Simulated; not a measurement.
CH3 on the 1x1 (0001) surface of hexagonal WC (cut with top plane W), one in a 2x2 cell, energies for each (29.6 Å²). Energies are against CH4(g) − ½ H2(g), without zero-point or thermal terms; each row is named by its start.

Host crystal: hexagonal WC, a metal or without a clear band gap (PBE).

These are PBE (plane waves to 420 eV, PAW) values and carry that method's errors.

Set-up: 32 atoms, 8.4 Å thick at the start under the adsorbate (thin: gaps and levels are the slab's own); mesh 6x6x1; 0.1 eV smearing; dipole correction on; 12 atoms held, the rest relaxed; each run with such symmetry as its start has; spin where the adsorbate may keep a moment, no spin-orbit, no U, no dispersion correction.

A negative adsorption energy means that the adsorbate is more stable on the surface than in its reference. Starts that drift may end in the same place. Heights count from the host atoms within 0.3 Å of the top one.

| starting site | E_ads (eV) | height (Å) | nearest host atom (Å) | bonded to | Δ work function (eV) | lateral drift (Å) | moment (μB) |
|---|---|---|---|---|---|---|---|
| top W | 1.10 | 2.31 | W 2.21 | W | (withheld) | 0.0 | 0.0 |
| over C at depth 1.4 Å | -0.41 | 1.60 | W 2.34 | 3 W | -1.43 | 0.0 | – |
| hollow W-W-W | -0.08 | 1.68 | W 2.38 | 3 W | (withheld) | 0.0 | – |
| bridge W-W (span 2.9 Å) | -0.41 | 1.60 | W 2.33 | 3 W | -1.43 | 0.8 | – |

Problem. Fill in the missing entries.

Solution. 
- top W, Δ work function (eV): 0.07
- hollow W-W-W, Δ work function (eV): -1.27
